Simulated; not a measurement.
One structure in several materials: (111) film, 5 layers, bare. Model cells with vacuum, each cut from its own PBE crystal and relaxed in the symmetry of the start; in-plane lattice held, smallest surface cell. Spin was allowed only where a name says so.

Candidates: Au (fcc); Al (fcc); Ir (fcc); Cu (fcc). Scalar-relativistic, no spin-orbit coupling.

### Question
Put the candidates in order of work function, lowest first, for PBE.

### Answer
Al (fcc) (4.1 eV), Cu (fcc) (4.8 eV), Au (fcc) (5.2 eV), Ir (fcc) (5.5 eV)
